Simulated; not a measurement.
The reference is NiO in the rock salt structure (space group Fm-3m, No. 225; ferromagnetic).

```xyz
2
Lattice="0.0000 2.1087 2.1087 2.1087 0.0000 2.1087 2.1087 2.1087 0.0000" Properties=species:S:1:pos:R:3 pbc="T T T"
O      0.0000     0.0000     0.0000
Ni     2.1087     2.1087     2.1087
```

Calculations: PBE/PAW, spin-orbit coupling left out, earlier PAW set.

Base values:

* **Band gap**: zero

Modification: the moments start antiparallel in the pattern ↑↓ in a 4-atom cell (cell doubled with q = (0, 0, 1/2) in the reciprocal basis of the base), and the cell is relaxed again.

Starting cell:

```xyz
4
Lattice="-2.1087 2.1087 0.0000 -2.1087 0.0000 -2.1087 -4.2173 -2.1087 2.1087" Properties=species:S:1:pos:R:3 pbc="T T T"
O      0.0000     0.0000     0.0000
O     -4.2173     0.0000     0.0000
Ni    -6.3260     0.0000     0.0000
Ni    -2.1087     0.0000     0.0000
```

Signs of the starting moments, in the order of the atoms: 0 0 + −.

Estimate the effect on the energy relative to the base and band gap.

The energy drops by 0.13 eV/atom (to 0.01 eV only: unlike meshes or grids); the band gap goes from zero to 0.95 eV.

The magnetic state is the one reached from the starting moments; the real material's order can differ, and small cells can't hold many antiferromagnetic ones. Whether these cells are dynamically stable was not tested. No Hubbard U is applied, and correlation can decide whether such a compound is a metal. In the antiparallel state both spin channels have the same gap. In its common phase, real NiO is an antiferromagnetic insulator at low temperature.
